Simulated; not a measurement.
# Band edges of wurtzite CdSe (P6_3mc) under biaxial stress in the basal plane

Cell and atoms are relaxed with PBEsol to each stress (compression positive); bands and masses by PBE with spin-orbit coupling, rigid bands (plane waves, PAW). Strains are changes of length against the unloaded cell.

```cif
data_Cd2Se2
_chemical_formula_sum 'Cd2 Se2'
_space_group_name_H-M_alt 'P 1'
_space_group_IT_number 1
_cell_length_a 4.30156
_cell_length_b 4.30156
_cell_length_c 7.02198
_cell_angle_alpha 90.000
_cell_angle_beta 90.000
_cell_angle_gamma 120.000
loop_
_space_group_symop_operation_xyz
  'x, y, z'
loop_
_atom_site_label
_atom_site_type_symbol
_atom_site_fract_x
_atom_site_fract_y
_atom_site_fract_z
_atom_site_occupancy
Cd1 Cd 0.33333 0.66667 0.99967 1
Cd2 Cd 0.66667 0.33333 0.49967 1
Se1 Se 0.33333 0.66667 0.37533 1
Se2 Se 0.66667 0.33333 0.87533 1
```

| stress (GPa) | strain c (%) | strain basal x (%) | gap (eV) | mₑ* c | mₑ* basal x | mₕ* c | mₕ* basal x |
|---|---|---|---|---|---|---|---|
| -1.40 | -1.60 | 1.75 | 0.505 | 0.068 | 0.075 | 0.51 | 1.24 |
| -0.70 | -0.79 | 0.86 | 0.544 | 0.070 | 0.076 | 0.84 | 1.09 |
| 0 | 0 | 0 | 0.548 | 0.072 | 0.077 | 1.15 | 0.88 |
| 0.70 | 0.76 | -0.83 | 0.536 | 0.074 | 0.078 | 1.41 | 0.64 |
| 1.40 | 1.50 | -1.64 | 0.514 | 0.075 | 0.078 | 1.55 | 0.49 |
| 2.10 | 2.24 | -2.44 | 0.484 | 0.075 | 0.078 | 1.62 | 0.41 |

c is the normal of the loaded plane; basal y strains as basal x. Masses are conductivity masses at 300 K in electron masses.

Task: From the two loads next to zero, find the biaxial modulus and the ratio of out-of-plane to in-plane strain.

Result: Between -0.70 and 0.70 GPa the strain along basal x changes by -1.69 % and that along c by 1.55 %. The modulus is 1.40/0.0169 = 83 GPa and the ratio of the strains 0.92 (PBEsol, atoms relaxed).

Task: How fast does the gap move on either side of zero load?

Result: Under tension, (0.505 − 0.548) eV over -1.40 GPa = 31 meV/GPa, or about -2.5 eV per unit strain; under compression, (0.484 − 0.548) eV over 2.10 GPa = -30 meV/GPa, or about 2.6 eV per unit strain. The two slopes part by 61 meV/GPa; gaps are resolved to about 0.01 eV, which allows 12 meV/GPa, so they differ, even in sign: the gap has a turning point near zero load.

Task: Take the carrier density and the relaxation time as fixed, so that ρ ∝ m*. What gauge factor (Δρ/ρ)/ε follows for current along basal x at the loads next to zero?

Result: holes at -0.70 GPa: (1.09/0.88 − 1)/0.0086 ≈ 28; holes at 0.70 GPa: (0.64/0.88 − 1)/-0.0083 ≈ 33. These are means over a finite load; the small-strain gauge factor differs, most where the load has already emptied the upper valleys or bands. Carriers and loads whose mass moves by under 12 % aren't resolved and aren't listed. The change of shape, which adds a term of order 1 to 2, and that of the scattering between valleys or bands are left out.

Masses are those of dilute carriers in rigid bands with one relaxation time, without polarons. Third decimals of gaps are kept for the arithmetic. Every relaxation keeps the wurtzite phase (space group P6_3mc under this load), so a transition, a distortion that breaks the symmetry or fracture can't show.
